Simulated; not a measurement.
Start of a relaxation of antimonene on antimonene (facing Sb atop Sb, which symmetry holds and which is mostly a maximum against sliding; antimonene a predicted or substrate-bound sheet, here free):

```
CELL_PARAMETERS angstrom
      4.06908     0.00000     0.00000
     -2.03454     3.52392     0.00000
      0.00000     0.00000    24.63000
ATOMIC_POSITIONS crystal
  Sb 0.33333 0.66667 0.36541
  Sb 0.66667 0.33333 0.43199
  Sb 0.66667 0.33333 0.56801
  Sb 0.00000 0.00000 0.63459
```

Calculation: PBE+D3(BJ) (plane waves to 420 eV, PAW). Scalar-relativistic, without spin–orbit coupling. Its k-point mesh 9×9×1, Fermi–Dirac width 0.01 eV. A dipole correction is on.

Held fixed: the whole cell; free forces relaxed under 0.012 eV/Å.

Q: What does it relax into, and how much energy is released?

A: The energy falls by 0.118 eV, and the end has space group P-3m1, which the start had and the run cannot lower; the largest move of an atom within the cell is 0.319 Å (Sb4).

```
CELL_PARAMETERS angstrom
      4.06908     0.00000     0.00000
     -2.03454     3.52392     0.00000
      0.00000     0.00000    24.63000
ATOMIC_POSITIONS crystal
  Sb 0.33333 0.66667 0.35244
  Sb 0.66667 0.33333 0.41950
  Sb 0.66667 0.33333 0.58049
  Sb 0.00000 0.00000 0.64756
```
